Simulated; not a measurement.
A periodic model of molten Ti24Al12C12: The frame is taken from the liquid, at a set temperature of 3300 K (mean kinetic temperature of the stretch 3570 K), run with the CHGNet potential and a short-range wall. The volume is set by the preparation, not predicted. It is a model cell: composition and starting density were chosen by hand, and all elements were melted together. Levels lie close to the Fermi energy in this frame, and no moments were tried. The stretch lasted under a few ps.

```yaml
crystal:
  lattice:
    - [8.82460, 0.00000, 0.00000]
    - [0.00000, 8.82460, 0.00000]
    - [0.00000, 0.00000, 8.82460]
  atoms:
    - { symbol: Ti, position: [0.06411, 0.60036, 0.54727] }
    - { symbol: Ti, position: [0.86882, 0.47428, 0.20444] }
    - { symbol: Ti, position: [0.09445, 0.90253, 0.09845] }
    - { symbol: Ti, position: [0.18971, 0.62011, 0.17922] }
    - { symbol: Ti, position: [0.49478, 0.68386, 0.75111] }
    - { symbol: Ti, position: [0.61139, 0.49843, 0.94939] }
    - { symbol: Ti, position: [0.41815, 0.38434, 0.20204] }
    - { symbol: Ti, position: [0.43109, 0.76406, 0.14108] }
    - { symbol: Ti, position: [0.67616, 0.05228, 0.73951] }
    - { symbol: Ti, position: [0.88806, 0.83291, 0.37367] }
    - { symbol: Ti, position: [0.95164, 0.05711, 0.57359] }
    - { symbol: Ti, position: [0.25116, 0.91319, 0.41455] }
    - { symbol: Ti, position: [0.32764, 0.09203, 0.65148] }
    - { symbol: Ti, position: [0.41558, 0.98335, 0.90953] }
    - { symbol: Ti, position: [0.41025, 0.30167, 0.85975] }
    - { symbol: Ti, position: [0.94562, 0.51186, 0.88365] }
    - { symbol: Ti, position: [0.73166, 0.72997, 0.10069] }
    - { symbol: Ti, position: [0.15650, 0.33572, 0.67512] }
    - { symbol: Ti, position: [0.53475, 0.96121, 0.49676] }
    - { symbol: Ti, position: [0.42766, 0.34260, 0.52664] }
    - { symbol: Ti, position: [0.20167, 0.83788, 0.68058] }
    - { symbol: Ti, position: [0.24328, 0.56586, 0.86751] }
    - { symbol: Ti, position: [0.84003, 0.79101, 0.65255] }
    - { symbol: Ti, position: [0.88013, 0.97070, 0.88811] }
    - { symbol: Al, position: [0.16295, 0.09142, 0.86474] }
    - { symbol: Al, position: [0.28556, 0.13095, 0.27116] }
    - { symbol: Al, position: [0.06524, 0.32740, 0.38618] }
    - { symbol: Al, position: [0.38259, 0.59066, 0.44926] }
    - { symbol: Al, position: [0.87377, 0.09524, 0.25105] }
    - { symbol: Al, position: [0.64757, 0.60612, 0.37059] }
    - { symbol: Al, position: [0.59757, 0.02106, 0.18044] }
    - { symbol: Al, position: [0.09612, 0.30592, 0.08597] }
    - { symbol: Al, position: [0.72207, 0.22339, 0.44596] }
    - { symbol: Al, position: [0.86496, 0.27857, 0.79101] }
    - { symbol: Al, position: [0.60860, 0.23204, 0.05841] }
    - { symbol: Al, position: [0.71748, 0.46140, 0.61020] }
    - { symbol: C, position: [0.38891, 0.54711, 0.98825] }
    - { symbol: C, position: [0.85060, 0.34000, 0.01342] }
    - { symbol: C, position: [0.97819, 0.70629, 0.16908] }
    - { symbol: C, position: [0.10751, 0.74303, 0.36231] }
    - { symbol: C, position: [0.39707, 0.18724, 0.11032] }
    - { symbol: C, position: [0.47169, 0.90383, 0.72476] }
    - { symbol: C, position: [0.35181, 0.48130, 0.67041] }
    - { symbol: C, position: [0.65108, 0.82575, 0.35012] }
    - { symbol: C, position: [0.95618, 0.72152, 0.99740] }
    - { symbol: C, position: [0.08859, 0.76579, 0.88307] }
    - { symbol: C, position: [0.65255, 0.47089, 0.18757] }
    - { symbol: C, position: [0.60967, 0.87509, 0.00173] }
```

Computed with PBE, scalar-relativistic without spin-orbit coupling (plane waves to 420 eV, PAW). Sampling: one k-point at (1/4, 1/4, 1/4); Fermi-Dirac width 0.1 eV; no spin polarisation. One k-point is coarse where levels lie close to the Fermi energy, as here: forces can move by some tenths of an eV/Å on a denser mesh.

**Question.** What static pressure (without the ions' kinetic part) does the frame have on this sampling and cutoff?

**Answer.** 7.21 GPa

**Question.** Which atoms bear the largest forces, and how large is the r.m.s. force component?

**Answer.** C37 (8.25 eV/Å along [0.65, -0.04, 0.76]), Ti22 (7.78 eV/Å along [-0.77, 0.20, -0.60]), Al35 (5.12 eV/Å along [0.72, 0.54, -0.45]), Ti14 (5.07 eV/Å along [0.14, 0.06, 0.99]), Al31 (4.77 eV/Å along [-0.12, -0.80, 0.59]), C41 (4.64 eV/Å along [0.41, -0.06, -0.91]), Ti20 (3.99 eV/Å along [0.50, -0.84, -0.21]), Ti7 (3.94 eV/Å along [0.09, 1.00, -0.03]). The r.m.s. component is 1.73 eV/Å.
